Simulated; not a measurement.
Consider a 20-atom cell of (Li,Mg)(Nb,Ti)O3 started in the LiNbO3 type structure, site fractions Li 0.250, Mg 0.750, Nb 0.250, Ti 0.750, short-range order -0.33 in the first shell of the mixed sites (0 is random, a negative value favours unlike neighbours), space group P1 at the end. Its start:

```yaml
crystal:
  lattice:
    - [2.57714, -4.46061, 0.00156]
    - [2.58161, 1.48784, 4.63396]
    - [-5.16149, -2.97952, 4.63424]
  atoms:
    - { symbol: Mg, position: [0.00160, 0.42907, 0.70211] }
    - { symbol: Mg, position: [0.49916, 0.92240, 0.22392] }
    - { symbol: Mg, position: [0.99828, 0.42468, 0.22312] }
    - { symbol: Li, position: [0.50353, 0.93623, 0.69916] }
    - { symbol: Nb, position: [0.99519, 0.00079, 0.99773] }
    - { symbol: Ti, position: [0.50552, 0.49908, 0.50156] }
    - { symbol: Ti, position: [0.00008, 0.99356, 0.50313] }
    - { symbol: Ti, position: [0.49753, 0.49996, 0.99425] }
    - { symbol: O, position: [0.70405, 0.23783, 0.58610] }
    - { symbol: O, position: [0.19508, 0.72311, 0.09645] }
    - { symbol: O, position: [0.18206, 0.35851, 0.46168] }
    - { symbol: O, position: [0.66654, 0.85519, 0.96733] }
    - { symbol: O, position: [0.12386, 0.05482, 0.76371] }
    - { symbol: O, position: [0.63321, 0.55788, 0.26887] }
    - { symbol: O, position: [0.80885, 0.72872, 0.59007] }
    - { symbol: O, position: [0.30690, 0.22641, 0.09510] }
    - { symbol: O, position: [0.31524, 0.85483, 0.45981] }
    - { symbol: O, position: [0.82914, 0.36250, 0.96040] }
    - { symbol: O, position: [0.86735, 0.05812, 0.26539] }
    - { symbol: O, position: [0.36686, 0.53949, 0.77168] }
```

Methods: PBE (plane waves to 420 eV, PAW); HSE06 (plane waves to 420 eV, PAW). Geometries and values that name no level are of the first. Spin–orbit coupling is left out; the runs are not spin-polarised; PBE gaps are too small against experiment. Its k-point mesh 4×4×3, Fermi–Dirac width 0.01 eV. HSE06 ran on meshes of its own (3×3×2); its edges and gaps are taken over the mesh and over extra points off it, mostly where PBE has its edges.

**Question.** Predict the alloy's volume, bond lengths and gap.

**Answer.** 
| Quantity | Result |
|---|---|
| volume per atom | 10.64 Å³ |
| Mg–O bonds | 2.123 Å on average, from 2.021 to 2.248 (18) |
| O–Ti bonds | 2.016 Å on average, from 1.796 to 2.229 (18) |
| Mg–Ti bonds | 3.207 Å on average, from 2.971 to 3.469 (16) |
| Li–O bonds | 2.165 Å on average, from 2.066 to 2.307 (6) |
| PBE gap over the mesh and listed points off it | 3.18 eV |
| HSE06 gap (3×3×2 mesh) | 4.73 eV |
